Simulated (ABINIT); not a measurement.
A self-consistent single point of ZrO2 (I4mm, 3 atoms in the cell) with ABINIT.

Method of the run: PBE, PAW (JTH v2.0 PBE PAW) (plane waves; ABINIT).

The change in words: lattice scaled by 0.98; ngkpt: 4 4 4 → 5 5 5. Reference geometry:
```yaml
crystal:
  lattice:
    - [0.00000, 2.55773, 2.55773]
    - [2.55773, 0.00000, 2.55773]
    - [2.55773, 2.55773, 0.00000]
  atoms:
    - { symbol: Zr, position: [0.00977, 0.00977, 0.99023] }
    - { symbol: O, position: [0.25000, 0.25000, 0.25000] }
    - { symbol: O, position: [0.75000, 0.75000, 0.75000] }
```

Reference input (self-consistent single point, DFT, PBE, plane waves, PAW (JTH v2.0 PBE PAW)): pseudos = [Zr.GGA_PBE-JTH.xml, O.GGA_PBE-JTH.xml]; ecut = 48 Ry; pawecutdg = 96 Ry; pawxcdev = 0; ixc = 11; occopt = 3; tsmear = 0.00036749 Ha; ngkpt = 4 4 4; nshiftk = 1; shiftk = 0 0 0; potentials = JTH v2.0 PBE PAW; nband = 17. This run's input differs from it in these lines:

```diff
@@ -3,3 +3,3 @@
 pseudos "Zr.GGA_PBE-JTH.xml, O.GGA_PBE-JTH.xml"
-acell 6.8354594818 6.8354594818 6.8354594818
+acell 6.6987489559 6.6987489559 6.6987489559
 rprim
@@ -24,3 +24,3 @@
 kptopt 1
-ngkpt 4 4 4
+ngkpt 5 5 5
 nshiftk 1
```

Output, abridged:

```
--- !BeginCycle
solver: {iscf: 17, nstep: 100, nline: 4, wfoptalg: 10, }
tolerances: {toldfe: 1.00E-09, }
...

     iter   Etot(hartree)      deltaE(h)  residm     nres2
 ETOT  1  -80.096455885376    -8.010E+01 4.301E-01 1.088E+02
 ETOT  2  -80.073678925984     2.278E-02 3.114E-02 6.535E+01
 ETOT  3  -80.022232899206     5.145E-02 3.199E-03 2.847E+00
 ETOT  4  -80.023092501258    -8.596E-04 1.000E-02 6.125E-01
 ETOT  5  -80.022246794675     8.457E-04 3.577E-04 5.929E-03
   [... 3 lines left out ...]
 ETOT  9  -80.022290018835    -2.140E-08 7.271E-05 2.250E-06
 ETOT 10  -80.022290015501     3.334E-09 1.005E-04 1.908E-08
 ETOT 11  -80.022290015569    -6.766E-11 4.396E-05 2.772E-09
 ETOT 12  -80.022290015571    -1.819E-12 5.835E-05 3.888E-11
 At SCF step   12, etot is converged :
  for the second time, diff in etot=  1.819E-12 < toldfe=  1.000E-09

 Cartesian components of stress tensor (hartree/bohr^3)
  sigma(1 1)= -5.36379873E-04  sigma(3 2)=  0.00000000E+00
  sigma(2 2)= -5.36379873E-04  sigma(3 1)=  0.00000000E+00
  sigma(3 3)= -5.33286835E-04  sigma(2 1)=  0.00000000E+00

 ----iterations are completed or convergence reached----

 reduced coordinates (array xred) for    3 atoms
       0.009774000000      0.009774000000      0.990226000000
       0.250000000000      0.250000000000      0.250000000000
       0.750000000000      0.750000000000      0.750000000000
 cartesian forces (eV/Angstrom) at end:
    1     -0.00000000000000    -0.00000000000000    -0.34865312247520
    2      0.00000000000000     0.00000000000000     0.17432656123760
   [... lines left out ...]
 Fermi (or HOMO) energy (hartree) =   0.46155   Average Vxc (hartree)=  -0.44154
 Fermi (or HOMO) energy (eV) =  12.55933   Average Vxc (eV)= -12.01500
   [... lines left out ...]
'-kT*entropy'       :  3.76314544942327E-16
total_energy        : -8.00222898040888E+01
total_energy_eV     : -2.17751724521522E+03
...

-Cartesian components of stress tensor (GPa)         [Pressure=  1.5751E+01 GPa]
- sigma(1 1)= -1.57808381E+01  sigma(3 2)=  0.00000000E+00
- sigma(2 2)= -1.57808381E+01  sigma(3 1)=  0.00000000E+00
- sigma(3 3)= -1.56898377E+01  sigma(2 1)=  0.00000000E+00

 Calculation completed.
```

The run converged in 12 iterations. Against the reference run the free energy goes up by 31.6 meV/atom, the pressure goes from -0.43 to 15.75 GPa, the largest force goes from 0.209 to 0.349 eV/Å and the gap on the mesh goes from 3.305 to 3.673 eV.

The starting cell has typed, rounded lattice constants, without a prior relaxation at this level. Its lattice was rescaled by up to half a per cent. One atom was moved a little off its site on purpose. For this run, on top of that: lattice scaled by 0.98. With a pressure of about 16 GPa the cell is away from its equilibrium volume at this level. Another mesh or the band path of this cell gives a smaller gap, so this value is not converged in the mesh.

Cost on one core of a shared machine: roughly 40 s.
